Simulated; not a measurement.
Zr₃N₄ (I-43d, No. 220), band gap

Reference value: 1.6 eV (measured, temperature not stated, no zero-point or thermal correction, N 1s X-ray absorption and emission; sample bears oxygen; as tabulated in Yablonskikh et al. (2013), doi:10.1002/pssa.201330338).

```tsv
level (code)	value (eV)	cell (Å³/atom)	difference (eV)
PBEsol+SOC	0.72 (direct)	10.75	-0.88
PBE-D3(BJ)	0.77	10.84	-0.83
PBE-D4	0.72	10.90	-0.88
dielectric-dependent PBEsol hybrid	1.20	10.75	-0.40
```

Closest of the ranked levels: dielectric-dependent PBEsol hybrid (-0.40 eV). Once the reference is moved by up to 0.15 eV (a margin picked here for doubts on the reference and the settings, and for temperature and zero-point motion) and values within 0.03 eV count as equal, the farthest can be PBE-D4 (-0.88 eV) or PBEsol+SOC (-0.88 eV). All 4 levels lie below the reference.

Density-functional gaps are differences of (generalised) Kohn–Sham levels of a static lattice; semilocal ones lie below quasiparticle gaps as a rule. Measured gaps hold zero-point and thermal shifts unless a correction is named. Levels without +SOC have no spin–orbit coupling; where heavier elements are present it shifts gaps, mostly down, and can invert bands.  The dielectric-dependent PBEsol hybrid took an exact-exchange fraction of 0.076 (1/ε∞ as computed). PBE-D3(BJ), PBE-D4: the gap is read on the k mesh or supercell of the run alone and can be too large. PBE-D3(BJ), PBE-D4: the relaxation could not lower the start's symmetry, so the cell can be a saddle point above a distorted one. Values are at the PBEsol cell; PBE-D3(BJ) at the level's own equilibrium cell; PBE-D4 at the level's own relaxed cell. Cutoffs and k meshes differ between the levels. The program's density-functional and Hartree–Fock values are scalar-relativistic unless marked +SOC, with PAW data made under PBE.

Differences are worked out from the printed values.

The program is a quantum-chemistry and plane-wave code.
